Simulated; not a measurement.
Amorphous Zr20O40H2, 62 atoms at 5.21 g/cm³, one PBE-relaxed geometry, zone centre. Methods: PBE, scalar-relativistic without spin-orbit coupling; r2SCAN, scalar-relativistic without spin-orbit coupling; HSE06, scalar-relativistic without spin-orbit coupling. Plane waves to 420 eV (r2SCAN 500 eV); exact exchange is cut at the cell's faces. The usual formal charges leave 2 electrons over, so the level spacing at the Fermi energy parts defect or band states and needn't be the band gap. The higher rungs were started with moments on some atoms, which died out.

Preparation: random packing, a CHGNet melt and quench, and a DFT relaxation. O atoms were pushed apart under 1.9 Å during the dynamics, to hinder bonds among them. The hot cell started wider than the set density and was brought back towards it in steps. It is the lowest in DFT energy of 2 quenches. It is a model cell: composition and starting density were chosen by hand, and all elements were melted together. No dispersion term was used. Its density started from a set value of 5.24 and ended at 5.21 g/cm³. The quench (nominally 630 K/ps over its main leg) was far faster than any real one, so the model tends to hold more defects than a real film. A cell of this size samples the disorder only roughly. The volume was free in the relaxation, at fixed shape. Stress components on the final sampling reach 5.2 GPa. On a 2×2×2 Γ-centred mesh force components of up to 0.15 eV/Å stay, since the relaxation ran on the zone centre alone. Cycles of charging lowered its energy after that relaxation.

The relaxation ran on the zone centre alone. At PBE the level spacing at the Fermi energy is 0.95 eV on a 2×2×2 Γ-centred mesh, and the spacing at the zone centre alone 0.94 eV.

### Question
What zone-centre spacing does r2SCAN give, roughly?

### Answer
1.12 eV (+0.17 eV against PBE).

### Question
What zone-centre spacing does HSE06 give, roughly?

### Answer
1.68 eV (+0.74 eV against PBE).

The highest filled and the lowest empty state spread over these numbers of atoms (participation numbers): PBE: 10.6 and 24.2; r2SCAN: 10.0 and 23.3; HSE06: 9.7 and 24.1.
